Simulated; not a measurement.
KCl: response to strain

Consider KCl in the rock salt structure (space group Fm-3m, No. 225; a = 6.3814 Å). Axes: x, y, z lie along the cube axes.

Strains are applied to the cell and any free atomic positions relax; under biaxial strain the out-of-plane vector relaxes too.

Level of theory: PBE (PAW; 420 eV plane waves; spin-orbit coupling left out).

Notes on the quantities. energy relative to the base: free energy F.

| case | ratio −ε⊥/ε∥ | energy relative to the base | band gap |
|---|---|---|---|
| base | – | 0 meV/atom | 5.05 eV |
| biaxial strain −2.50 %, plane normal [111], relaxed out of plane | 0.93 | +3.4 meV/atom | 5.09 eV |
| biaxial strain −2.08 %, plane normal [111], relaxed out of plane | 0.93 | +2.4 meV/atom | 5.09 eV |
| biaxial strain −1.67 %, plane normal [111], relaxed out of plane | 0.94 | ___ | 5.08 eV |
| biaxial strain −0.83 %, plane normal [111], relaxed out of plane | 0.94 | +0.4 meV/atom | 5.07 eV |
| biaxial strain +0.42 %, plane normal [111], relaxed out of plane | – | +0.1 meV/atom | 5.02 eV |
| biaxial strain +0.83 %, plane normal [111], relaxed out of plane | 0.94 | +0.4 meV/atom | 5.00 eV |
| biaxial strain +1.25 %, plane normal [111], relaxed out of plane | 0.95 | +0.8 meV/atom | 4.97 eV |
| biaxial strain +1.67 %, plane normal [111], relaxed out of plane | 0.95 | +1.4 meV/atom | 4.95 eV |
| biaxial strain +2.50 %, plane normal [111], relaxed out of plane | 0.96 | +3.1 meV/atom | ___ |

Question: Fill in the withheld entries from the trend.

Answer: 
- biaxial strain −1.67 %, plane normal [111], relaxed out of plane, energy relative to the base: +1.5 meV/atom
- biaxial strain +2.50 %, plane normal [111], relaxed out of plane, band gap: 4.90 eV

Gaps are read on the SCF mesh and a high-symmetry path. Stability against distortions was not tested.
